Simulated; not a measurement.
A constructed model of the (100) surface of fcc Ni, ferromagnetic, a layer of Fe in place of the second plane, its moment started against the host's (bottom of the slab: a bare face, its two planes held)

Calculation: PBE (plane waves to 420 eV, PAW).

Set-up: 6 atoms, 8.9 Å thick at the start (thin: gaps and levels are the slab's own); mesh 15x15x1; 0.1 eV smearing; dipole correction on; 2 atoms held, the rest relaxed; symmetry of the start imposed; spin-polarised, ending in a higher magnetic state, not a ferromagnet: the moments of the top three planes (Ni, Fe, Ni) point against those of the bottom three and partly cancel, which leaves about 2.2 μB a cell; orders that need a larger cell were not tried, no spin-orbit, no U. In PBE it lies 0.09 eV a 1x1 cell over the lowest computed state of the same composition (the same layer of Fe in place of the second plane, with another magnetic order).

| Item | Value |
|---|---|
| work function of the top face | 4.58 eV |
| energy released by relaxation | 0.021 eV |
| magnetic moment of the cell | 2.24 μB |
| cost | about 7 core-minutes (a rough figure) |
